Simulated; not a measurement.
Start from InSb in the zinc blende structure (space group F-43m, No. 216; a = 6.519 Å).

The other end (x = 1) is InAs in the zinc blende structure (space group F-43m, No. 216): 28.20 Å³/atom, gap zero.

Computed with plane-wave PAW DFT at the PBEsol level (unnamed code 420 eV), scalar-relativistic without spin-orbit coupling.

Perturbation: a fraction x = 0.75 of the Sb sites is given to As, ordered in a cell of 8 atoms (starting symmetry P-43m) and fully relaxed.

Starting cell:

```
In4SbAs3
1.0
   -6.20095     0.00000     0.00000
    0.00000    -6.20095     0.00000
    0.00000     0.00000     6.20095
As Sb In
3 1 4
Direct
  0.25000   0.25000   0.75000
  0.75000   0.25000   0.25000
  0.25000   0.75000   0.25000
  0.75000   0.75000   0.75000
  0.00000   0.00000   0.00000
  0.50000   0.00000   0.50000
  0.00000   0.50000   0.50000
  0.50000   0.50000   0.00000
```

**Question.** How does this affect the mixing energy and mean first-shell distances?

**Answer.** The mixing energy amounts to +0.02 eV/atom (to 0.01 eV only: unlike meshes or grids); the mean first-shell distances amounts to Sb–In 2.771 Å (end compound 2.823 Å), As–In 2.655 Å (end compound 2.636 Å).

These are small ordered cells, not random alloys; other orderings at the same x differ. Spin-orbit coupling, missing from the scalar runs, can matter with Sb. Stability against distortions was not tested. All final runs are without spin polarisation. A zero or small gap of In4SbAs3, InSb and InAs can be the functional's error rather than a property of the material.
